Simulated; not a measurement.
BaNiF6 under a change: ↑↓ start, q = (0, 0, 1/2), 16 atoms

The parent structure is BaNiF$_{6}$ (space group R-3m, No. 166; a = 7.3190 Å, c = 6.9050 Å (hexagonal axes); non-magnetic; a cell from a computed database, its experimental status unchecked).

Perturbation: the moments start antiparallel in the pattern ↑↓ in a 16-atom cell (cell doubled with q = (0, 0, 1/2) in the reciprocal basis of the base), and the cell is relaxed again.

Calculations: PBEsol+U (U_eff on d states: Ni 6.20 eV) (plane waves to 420 eV, PAW, no SOC). k-mesh 7×7×7 (Γ-centred); smearing 0.05 eV (Fermi–Dirac).

The volume per atom stays 13.35 Å³ and the c/a ratio is still 0.943. The space group (of the atoms, moments ignored) is still R-3m (No. 166) and the shortest interatomic distance remains 1.784 Å. The energy stays essentially unchanged and the band gap remains 1.80 eV. The gap character (in this cell's own zone, which can be folded) is still direct at Γ and the width of the top valence band remains 0.39 eV.

Stability against distortions was not tested. Seeded moments were not kept for ↑↓ start, q = (0, 0, 1/2), 16 atoms and the base. All final runs are without spin polarisation. The U values are a database's picks, fitted on other projectors than the ortho-atomic ones used here.

The program is an electronic-structure code.
